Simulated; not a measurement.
System: L1₀ (CuAu-type) CoPt. Method: r²SCAN+rVV10 (plane waves, PAW).

Input file:

Input:
```yaml
crystal:
  lattice:
    - [2.6841982271, 0.0, 0.0]
    - [0.0, 2.6841982271, 0.0]
    - [0.0, 0.0, 3.7380746817]
  atoms:
    - { symbol: Co, position: [0.0, 0.0, 0.0], spin: 2.0 }
    - { symbol: Pt, position: [0.5, 0.5, 0.5], spin: 0.0 }
basis:
  ecutwfc: 560
  ecutrho_ratio: 4
  xc_grid: 3
kpoints:
  mp_grid: { grid: [20, 20, 16] }
hamiltonian:
  xc: r2scan
  dispersion: rvv10
  pseudopotentials: { kind: paw }
scf:
  occupations: { method: fermi_dirac, width: 0.05 }
output:
  forces: true
  stress: true
  eigenvalues: true
magnetization:
  spin_polarized: true
relax:
  f_tol: 0.004
  escape_saddle: false
  max_steps: 80
  cell: { stress_tol: 0.02, fix: [volume] }
```

From the output:

```
Relaxation: its limit of steps is 80 (relax.max_steps)
Crystal: 2 atoms, lattice volume = 26.933 Å³
Basis set: ecut = 560 eV, 815 PW (Γ), exchange–correlation on 72×72×90 points (27 copies of the dense FFT grid, shifted against one another)
Bands: 23, of which v1, the nominal top of the filled ones, is band 18 counted from 1 (17 counted from 0)
Symmetry: 16 space group operations
Space group: P4/mmm (ITA 123), of the structure as read, at distance tolerance 3.0e-5 Å
k-points: 594 of 6400
Initial density: superposition of atomic densities (chi_scale 0.1, normalization cell)
Functional: x = r2scan, c = r2scan + rvv10(b = 11.95, C = 0.0093); τ floored in thin density (d = 2e-4 eV/Å³)
SCF 1 converged in 18 iterations: F = -17664.752093 eV  dr2 = 1.67e-8
Crystal: 2 atoms, lattice volume = 26.933 Å³
Initial density: handed on by an earlier stage of this run
SCF 2 converged in 8 iterations: F = -17664.752171 eV  dr2 = 1.15e-7
Crystal: 2 atoms, lattice volume = 26.933 Å³
SCF 3 converged in 9 iterations: F = -17664.752171 eV  dr2 = 1.54e-10
Crystal: 2 atoms, lattice volume = 26.933 Å³
SCF 4 converged in 13 iterations: F = -17664.752171 eV  dr2 = 2.10e-12
SCF converged after 13 iterations
Magnetization: 2.4601 μB (18.7300 up, 16.2700 down)
Free energy (F): -17664.752171 eV
Internal energy: -17664.739986 eV  (E = F + TS)
E sigma→0 (E₀):  -17664.746078 eV
Fermi energy:    20.541551 eV
--- Forces (eV/Å), atoms counted from 1 ---
  atom   1  Co    -0.00000000     0.00000000     0.00000000
  atom   2  Pt    -0.00000000    -0.00000000     0.00000000
--- Stress (GPa, compression-positive) ---
       -4.473104      -0.000000      -0.000000
       -0.000000      -4.473104       0.000000
       -0.000000       0.000000      -4.469482
  P = ⅓ Tr σ = -4.4719 GPa (-44.719 kbar)
```

The cell is one volume of an energy–volume scan, off the minimum.

The PAW data were made under PBE.

It cost around 4 core-minutes (rough) of CPU time.
